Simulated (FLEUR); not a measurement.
**The density cutoff converged on two ladders for ZnNi (P4mm, 2 atoms in the cell)**

```yaml
crystal:
  lattice:
    - [2.71006, 0.00000, 0.00000]
    - [0.00000, 2.71006, 0.00000]
    - [0.00000, 0.00000, 3.19786]
  atoms:
    - { symbol: Zn, position: [0.50000, 0.50000, 0.51563] }
    - { symbol: Ni, position: [0.00000, 0.00000, 0.00000] }
```

Base method: LDA (Perdew-Zunger), all-electron FLAPW (FLEUR), scalar-relativistic valence.

Base settings: Kmax = 3.6 1/bohr; GmaxXC = 12.6 1/bohr; xcFunctional = pz; jspins = 1; l_soc = F; mode = hist; fermiSmearingEnergy = 0.00367493 Htr; mesh (inpgen div1-3) = 4 4 4; inpgen gamma flag = true; Gmax = 12.6 1/bohr.

**The density cutoff**

Moved along: GmaxXC.

The mesh stays at the base's, so the ladder's end is converged at best in this setting alone.

Only quantities that move along the ladder and can be compared are tabulated.

| Gmax | free energy less the last step's (meV/atom) |
|---|---|
| 7.2 1/bohr | -0.77 |
| 8 1/bohr | -0.16 |
| 8.8 1/bohr | 0.21 |
| 10.2 1/bohr | -0.06 |
| 11.4 1/bohr | 0.01 |
| 12.5 1/bohr | 0.00 |
| 12.6 1/bohr | 0.00 |
| 14.4 1/bohr | 0.00 |

Coarsest Gmax that holds the free energy within 0.5 meV/atom of the last step, with all finer ones: 8 1/bohr; the step before is off by 0.77 meV/atom.

**The same density cutoff (Gmax), on other steps**

Moved along: GmaxXC.

The mesh stays at the base's, so the ladder's end is converged at best in this setting alone.

Only quantities that move along the ladder and can be compared are tabulated.

```csv
Gmax,free energy less the last step's (meV/atom)
7.9 1/bohr,-0.62
9 1/bohr,0.16
10.8 1/bohr,-0.03
12.6 1/bohr,0.00
16.2 1/bohr,0.00
18 1/bohr,0.00
```

Coarsest Gmax that holds the free energy within 0.5 meV/atom of the last step, with all finer ones: 9 1/bohr; the step before is off by 0.62 meV/atom.

On the base run: the starting cell comes from a database of computed structures (which also holds hypothetical and non-ambient phases and stackings), without a prior relaxation at this level. Its lattice was rescaled by up to half a per cent. One atom was moved a little off its site on purpose. Spin polarisation is off. Values depend on the basis (sphere radii, cutoffs, local orbitals), which need not be converged.
